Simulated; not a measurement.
Start of a relaxation of (InP)1/(MgS)3 wurtzite (10-10) superlattice on InP (InP and MgS held in this type, which need not be the stable form):

```
CELL_PARAMETERS angstrom
      4.20770     0.00000     0.00000
      0.00000     6.90156     0.00000
      0.00000     0.00000    13.74810
ATOMIC_POSITIONS crystal
  In 0.00000 0.00000 0.00000
  P  0.00000 0.37600 0.00000
  In 0.50000 0.50000 0.08832
  P  0.50000 0.87600 0.08832
  Mg 0.50000 0.00000 0.25831
  S  0.50000 0.37600 0.25831
  Mg 0.00000 0.50000 0.33998
  S  0.00000 0.87600 0.33998
  Mg 0.00000 0.00000 0.50333
  S  0.00000 0.37600 0.50333
  Mg 0.50000 0.50000 0.58500
  S  0.50000 0.87600 0.58500
  Mg 0.50000 0.00000 0.74834
  S  0.50000 0.37600 0.74834
  Mg 0.00000 0.50000 0.83001
  S  0.00000 0.87600 0.83001
```

Computed with PBE (plane waves to 420 eV, PAW). Spin–orbit coupling is left out. Its k-point mesh 6×4×2, Fermi–Dirac width 0.01 eV.

Held fixed: cell quantities a, b, angles; free forces relaxed under 0.02 eV/Å.

### Question
What does it relax into, and how much energy is released?

### Answer
The energy falls by 0.183 eV, and the end has space group Pmn2_1, which the start had and the run cannot lower.

```
CELL_PARAMETERS angstrom
      4.20770     0.00000     0.00000
      0.00000     6.90156     0.00000
      0.00000     0.00000    13.77373
ATOMIC_POSITIONS crystal
  In 0.00000 0.99437 0.00546
  P  0.00000 0.36720 0.99912
  In 0.50000 0.49437 0.08286
  P  0.50000 0.86720 0.08921
  Mg 0.50000 0.00296 0.26112
  S  0.50000 0.37426 0.26354
  Mg 0.00000 0.50814 0.33883
  S  0.00000 0.87525 0.33825
  Mg 0.00000 0.00574 0.50560
  S  0.00000 0.37608 0.50645
  Mg 0.50000 0.50574 0.58272
  S  0.50000 0.87608 0.58187
  Mg 0.50000 0.00814 0.74950
  S  0.50000 0.37525 0.75007
  Mg 0.00000 0.50296 0.82720
  S  0.00000 0.87426 0.82479
```
